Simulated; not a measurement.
A 54-atom cell of Nb vacancy + O interstitial in bcc Nb, charge 0, off equilibrium (a step of a relaxation). Level of theory: PBE, PAW (plane waves to 420 eV). 4×4×4 shifted k-points, no spin polarisation. The relaxation began from host sites. No random moves were made, so the site's symmetry is held. Other starts of this defect can end lower.

```
54
Lattice="9.933 0.000 0.000 0.000 9.933 0.000 0.000 0.000 9.933" Properties=species:S:1:pos:R:3 pbc="T T T"
Nb     1.655     1.655     1.655
Nb     0.000     0.000     3.311
Nb     1.655     1.655     4.966
Nb     0.000     0.000     6.622
Nb     1.655     1.655     8.277
Nb     0.000     3.311     0.000
Nb     1.655     4.966     1.655
Nb     0.000     3.311     3.311
Nb     1.655     4.966     4.966
Nb     0.000     3.311     6.622
Nb     1.655     4.966     8.277
Nb     0.000     6.622     0.000
Nb     1.655     8.277     1.655
Nb     0.000     6.622     3.311
Nb     1.655     8.277     4.966
Nb     0.000     6.622     6.622
Nb     1.655     8.277     8.277
Nb     3.311     0.000     0.000
Nb     4.966     1.655     1.655
Nb     3.311     0.000     3.311
Nb     4.966     1.655     4.966
Nb     3.311     0.000     6.622
Nb     4.966     1.655     8.277
Nb     3.311     3.311     0.000
Nb     4.966     4.966     1.655
Nb     3.311     3.311     3.311
Nb     4.966     4.966     4.966
Nb     3.311     3.311     6.622
Nb     4.966     4.966     8.277
Nb     3.311     6.622     0.000
Nb     4.966     8.277     1.655
Nb     3.311     6.622     3.311
Nb     4.966     8.277     4.966
Nb     3.311     6.622     6.622
Nb     4.966     8.277     8.277
Nb     6.622     0.000     0.000
Nb     8.277     1.655     1.655
Nb     6.622     0.000     3.311
Nb     8.277     1.655     4.966
Nb     6.622     0.000     6.622
Nb     8.277     1.655     8.277
Nb     6.622     3.311     0.000
Nb     8.277     4.966     1.655
Nb     6.622     3.311     3.311
Nb     8.277     4.966     4.966
Nb     6.622     3.311     6.622
Nb     8.277     4.966     8.277
Nb     6.622     6.622     0.000
Nb     8.277     8.277     1.655
Nb     6.622     6.622     3.311
Nb     8.277     8.277     4.966
Nb     6.622     6.622     6.622
Nb     8.277     8.277     8.277
O      1.242     0.000     0.000
```

Task: Which atoms (counted from 1) feel the largest forces, and how much energy is released by the end of this relaxation?

Result: 
```csv
atom,Fx,Fy,Fz,size (eV/Å)
Nb18,1.51,0.00,0.00,1.51
Nb1,-0.48,-0.56,-0.56,0.92
Nb13,-0.48,0.56,-0.56,0.92
Nb5,-0.48,-0.56,0.56,0.92
Nb17,-0.48,0.56,0.56,0.92
O54,0.70,0.00,0.00,0.70
```
Relaxation lowers the energy by 0.90 eV.
